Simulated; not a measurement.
**A computed series for Ge: alloy series**

The reference is Ge in the diamond structure (space group Fd-3m, No. 227; a = 5.6762 Å).

The other end (x = 1) is Zn in the diamond structure (space group Fd-3m, No. 227; a hypothetical phase, not in the database extracts checked): 22.61 Å³/atom, gap zero; this end may not be an ambient phase.

Zn replaces a fraction x of Ge; each row is one arrangement (x, atoms in the cell, starting space group or random), fully relaxed.

Level of theory: PBEsol, PAW, cutoff 420 eV, no SOC.

Notes on the quantities. mixing energy: to 0.01 eV only: unlike meshes or grids; against an end that may be hypothetical.

```json
[
 {"change": "base", "mixing energy": "–", "density": "5.28 g/cm³", "shortest interatomic distance": "2.458 Å"},
 {"change": "x(Zn) = 0.375, 8 atoms, C2", "mixing energy": "-0.06 eV/atom", "density": "6.10 g/cm³", "shortest interatomic distance": "2.472 Å"},
 {"change": "x(Zn) = 0.375, 8 atoms, P-4m2", "mixing energy": "+0.02 eV/atom", "density": "5.77 g/cm³", "shortest interatomic distance": "2.457 Å"},
 {"change": "x(Zn) = 0.667, 6 atoms, P-3m1", "mixing energy": "-0.26 eV/atom", "density": "6.66 g/cm³", "shortest interatomic distance": "2.475 Å"},
 {"change": "x(Zn) = 0.75, 8 atoms, Cmcm", "mixing energy": "-0.28 eV/atom", "density": "7.00 g/cm³", "shortest interatomic distance": "2.620 Å"}
]
```

These are small ordered cells, not random alloys; other orderings at the same x differ. Stability against distortions was not tested. The final runs are not spin-polarised. Under x(Zn) = 0.375, 8 atoms, C2, x(Zn) = 0.375, 8 atoms, P-4m2 and x(Zn) = 0.667, 6 atoms, P-3m1 and more the cell changed shape so far that it is another structure. A zero or small gap of Ge can be the functional's error rather than a property of the material.
